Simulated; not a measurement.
Here is the system:

End structure of H on the unreconstructed (110) surface of CoAl (top plane Al + Co), one in a 2x2 cell, started at the site 'top Al':

```xyz
33
Lattice="5.7039 0.0000 0.0000 0.0000 8.0665 0.0000 0.0000 0.0000 25.5000" Properties=species:S:1:pos:R:3 pbc="T T T"
Al     0.0000     2.0166     9.6283
Al     0.0000     6.0499     9.6283
Al     2.8520     2.0166     9.6283
Al     2.8520     6.0499     9.6283
Co     1.4260     0.0000     9.8004
Co     1.4260     4.0333     9.8004
Co     4.2779     0.0000     9.8004
Co     4.2779     4.0333     9.8004
Al     0.0000     0.0000    11.7416
Al     0.0000     4.0333    11.7416
Al     2.8520     0.0000    11.7416
Al     2.8520     4.0333    11.7416
Co     1.4260     2.0166    11.7526
Co     1.4260     6.0499    11.7526
Co     4.2779     2.0166    11.7526
Co     4.2779     6.0499    11.7526
Al     0.0000     2.0162    13.7505
Al     0.0000     6.0503    13.7505
Al     2.8520     2.0188    13.7576
Al     2.8520     6.0477    13.7576
Co     1.4389     0.0000    13.7665
Co     1.4237     4.0333    13.7394
Co     4.2650     0.0000    13.7665
Co     4.2802     4.0333    13.7394
Al     0.0000     0.0000    15.8034
Al     0.0000     4.0333    15.8790
Al     2.8520     0.0000    15.8922
Al     2.8520     4.0333    15.8390
Co     1.4137     2.0436    15.6913
Co     1.4137     6.0230    15.6913
Co     4.2902     2.0436    15.6913
Co     4.2902     6.0230    15.6913
H      2.8520     0.0000    17.5433
```

Model: 33-atom slab, 6.2 Å thick at the start under the adsorbate (thin: gaps and levels are the slab's own), 5x4x1 mesh, Fermi-Dirac 0.1 eV, dipole correction, 16 atoms held, the rest relaxed; symmetry of the start imposed; no spin, no spin-orbit, no U, no dispersion correction.

More negative is more strongly bound.

Task: Predict the work function of the top face from PBE.

Result: 4.98 eV

Task: Give the shift of the top vacuum level against the same slab when clean at the level PBE.

Result: 0.14 eV

Task: Predict the adsorption energy against ½ H2(g) from PBE.

Result: 0.82 eV
